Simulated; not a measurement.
Formation energy of the localised charge states of S on the O site (S_O) in bixbyite In2O3 (start: the O site; 80-site cell, 2×2×2 Γ-centred sampling) against the Fermi level, In-rich (Δμ(O) = -2.59 eV, Δμ(S) = -1.04 eV, bounded by InS (Pnnm); only phases computed here count, gases as isolated molecules at 0 K). These are PBE, PAW (plane waves to 420 eV) values and carry that method's errors.

Charges with a result: +1, 0, −1. Others weren't obtained, and one of them could lie lower, also by skipping a charge.

Cell and caveats: 80-site cell; 2×2×2 Γ-centred k-points; host gap 0.94 eV; charged states image-corrected; no spin–orbit coupling; not converged in cell size; PBE's gap is too narrow, so levels and Fermi-level ranges are squeezed; flagged in the runs: a doubtful potential alignment, a host whose relaxation on this sampling wasn't shown to rest, a strain field that reaches the edge of the cell, host ions not shown at rest.

Left out: charge −1 (carrier in host band states).

| E_F − E_VBM (eV) | q = +1 | q = 0 |
|---|---|---|
| 0.00 | 1.18 | 1.48 |
| 0.12 | 1.30 | 1.48 |
| 0.23 | 1.42 | 1.48 |
| 0.35 | 1.53 | 1.48 |
| 0.47 | 1.65 | 1.48 |
| 0.59 | 1.77 | 1.48 |
| 0.70 | 1.89 | 1.48 |
| 0.82 | 2.00 | 1.48 |
| 0.94 | 2.12 | 1.48 |

Crossings of the lowest lines: (+1/0) at 0.30 eV.
